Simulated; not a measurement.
The parent structure is Mg2Ge in the anti-fluorite structure (space group Fm-3m, No. 225; a = 6.421 Å). Axes: x, y, z lie along the cube axes.

Level of theory: PBE (plane waves to 420 eV, PAW, without spin-orbit coupling).

For the base:

```
Item                                 Value
---------------------  -------------------
Band gap                           0.17 eV
Pressure                          0.00 GPa
Valence-band top at Γ  0.00, 0.00, 0.00 eV
```

It is then changed as follows: the cell is compressed by 0.52 % along x with no lateral relaxation; the atoms relax in the strained cell.

Predict the new band gap, energy relative to the base, pressure and valence-band top at Γ.

The band gap drops by 0.034 eV (0.17 eV → 0.13 eV); the energy is nearly the same; the pressure (mean of the normal stresses, compression positive) goes from zero to 0.26 GPa; the valence-band top at Γ (three highest levels, from the VBM) becomes 0.00, -0.02, -0.02 eV (base: 0.00, 0.00, 0.00 eV).

Whether these cells are dynamically stable was not tested. The zero or small gap of Mg2Ge can change with the level of theory.

The program is a quantum-chemistry and plane-wave code.
